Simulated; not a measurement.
Consider a (110) superlattice of 7 layers of BP and 7 of GaN (both in the zinc blende type), in-plane lattice that of SiC; the cell holds B7P7Ga7N7 (GaN held in this type, which need not be the stable form). Offsets are the edge of GaN less that of BP, both taken from the strained bulks. They and the alignment type leave out confinement in the thin layers, which can open a gap in the superlattice even where the bulk edges give a broken gap.

Methods: PBE (plane waves to 420 eV, PAW); HSE06 (plane waves to 420 eV, PAW). Geometries and values that name no level are of the first. Spin–orbit coupling is left out; PBE gaps are too small against experiment. Its k-point mesh 8×6×1, Fermi–Dirac width 0.01 eV. HSE06 ran on meshes of its own (6×5×6); its edges and gaps are taken over the mesh and over extra points off it, mostly where PBE has its edges.

**Question.** Predict its period, gap and band alignment.

**Answer.** period: 22.94 Å
in-plane lattice vector: 3.097 Å
strain of bulk BP held on this lattice, in plane and along the normal: -3.70 %, then +1.14 %
strain of bulk GaN held on this lattice, in plane and along the normal: -3.71 %, then +2.31 %
PBE gap of the superlattice over the mesh and listed points off it: 0.63 eV
valence offset, GaN less BP (PBE): -1.74 eV
conduction offset, GaN less BP (PBE): -0.57 eV
alignment (PBE): type III (broken gap)
valence offset, GaN less BP (HSE06 edges on the PBE line-up): -2.17 eV
conduction offset, GaN less BP (HSE06 edges on the PBE line-up): -0.45 eV
alignment (HSE06 edges on the PBE line-up): type II (staggered)
